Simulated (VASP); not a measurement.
GaAs: transverse stress against strain

GaAs (zinc blende, F-43m, 22.629 Å³/atom and stress up to 0.19 GPa in the relaxed cell, cube axes along x, y and z) under an equal strain ε along x and y, with z held. PBEsol in VASP (plane waves, PAW), 480 eV, 10×10×10 Γ-centred mesh, Gaussian smearing 0.05 eV; ions are relaxed, or left where forces stay under 0.02 eV/Å, within the symmetry of each cell. Stress is positive for a compressed cell.

Here s stands for strain and y for stress zz.

```
strain (%)  stress zz (GPa)
----------  ---------------
-3.00                     ?
-1.50                  1.84
-1.00                  1.26
-0.50                  0.71
0.00                   0.19
0.50                  -0.29
1.00                  -0.75
1.50                  -1.19
```

Task: Fit y against s with a straight line, and predict the withheld value at s = -3.00.

Result: Means: s 0, y 0.253. About the means, the sum of products is -7.0550 and the sum of squares of s is 7.0000; the slope is their ratio. Least squares gives y = 0.253 - 1.0079·s. Residuals (row less fit): 0.075, -0.001, -0.047, -0.063, -0.039, 0.005, 0.069; standard error 0.060 (degrees of freedom: 5). The slope gives the elastic constant 2C12 = 101 ± 2 GPa (± standard error of the fit, which holds the terms cut off). At the withheld row, y = 0.253 - 1.0079 × (-3.0) = 3.277 GPa. The calculation gives 3.79 GPa, 0.513 GPa above the prediction (10.3 % of the range of y in the table). The row lies outside the fitted rows, so this is an extrapolation. From the scatter of the fitted rows alone, a prediction at this place has a standard error of 0.094 GPa, so the miss is 5.5 times that.

A polynomial of degree 2 through the 12 other runs of the series gives 3.77 there, so most of the miss is curvature that the fit leaves out. Rows are the converged runs of the series near zero and its far end, less any whose ions stayed unrelaxed beside relaxed ones; series whose fitted rows scatter by over a few per cent of the range, as at a crossing or softening among them, aren't shown in this form. Most that stay on the fit to the last digits aren't either.
